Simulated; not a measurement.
# Bare Be wire along [0001], 31 atoms a period

Computed with PBE (plane waves to 420 eV, PAW). Mesh 1×1×18. No spin polarisation. Isolated but for its images some 11 Å away. An idealised model, cut from the bulk lattice. It keeps the symmetry and period of its start, so it need not be a minimum against all distortions. Buckling under compression is shut out by symmetry and the short period.

period along the axis (31 atoms): 3.549 Å
largest distance between nuclei across the axis: 8.57 Å
energy over the bulk Be: +661 meV/atom
PBE gap: none (under 0.01 eV)
crossings of the Fermi level between Γ and the zone edge (49 points): 6, each for both spins (ideal conductance 6 × 2e²/h)
work function (PBE): 4.27 eV
axial stiffness dF/dε: 225 nN

```xyz
31
Lattice="20.5000 0.0000 0.0000 0.0000 19.0000 0.0000 0.0000 0.0000 3.5488" Properties=species:S:1:pos:R:3 pbc="T T T"
Be     5.9648     9.5843     0.0000
Be     6.9557     7.5980     0.0000
Be     6.9011     8.9013     1.7744
Be     6.8682    11.4524     0.0000
Be     8.1805     5.7467     0.0000
Be     8.0571     6.8990     1.7744
Be     8.0219     9.5336     0.0000
Be     7.9262    10.8417     1.7744
Be     8.0343    13.1689     0.0000
Be     9.1650     7.5537     0.0000
Be     9.1138     8.8441     1.7744
Be     9.1070    11.4129     0.0000
Be     9.0941    12.6996     1.7744
Be    10.2500     5.5950     0.0000
Be    10.2500     6.8169     1.7744
Be    10.2500     9.5000     0.0000
Be    10.2500    10.8119     1.7744
Be    10.2500    13.3042     0.0000
Be    11.3350     7.5537     0.0000
Be    11.3862     8.8441     1.7744
Be    11.3930    11.4129     0.0000
Be    11.4059    12.6996     1.7744
Be    12.3195     5.7467     0.0000
Be    12.4429     6.8990     1.7744
Be    12.4781     9.5336     0.0000
Be    12.5738    10.8417     1.7744
Be    12.4657    13.1689     0.0000
Be    13.5443     7.5980     0.0000
Be    13.5989     8.9013     1.7744
Be    13.6318    11.4524     0.0000
Be    14.5352     9.5843     0.0000
```
